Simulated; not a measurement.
Ta on a Au site (surface) in a 3x3 cell of the 1x1 (111) surface of fcc Au (the real clean face reconstructs)

The numbers are results of PBE (plane waves to 420 eV, PAW), not measurements.

Set-up: 36 atoms, 7.2 Å thick at the start (thin: gaps and levels are the slab's own); mesh 4x4x1; 0.1 eV smearing; dipole correction on; 9 atoms held, the rest relaxed; held to the start's symmetry, so lower structures may exist; no spin, no spin-orbit, no U. The work function of the bottom face, which has no Ta, rises too, and by more than that of the top face: the change below is largely a shift of the thin slab's Fermi level, and its sign needn't hold for a thick crystal.

```
Property                                                                               Result
----------------------------------------------------------------------------------  ---------
formation energy against fcc Au, bcc Ta                                               0.88 eV
work function of the top face                                                         5.17 eV
change of the work function                                                          0.041 eV
change of the step from the bottom to the top vacuum level, against the clean slab  -0.021 eV
energy released by relaxation                                                         0.50 eV
largest move of an atom (Ta)                                                           0.24 Å
```
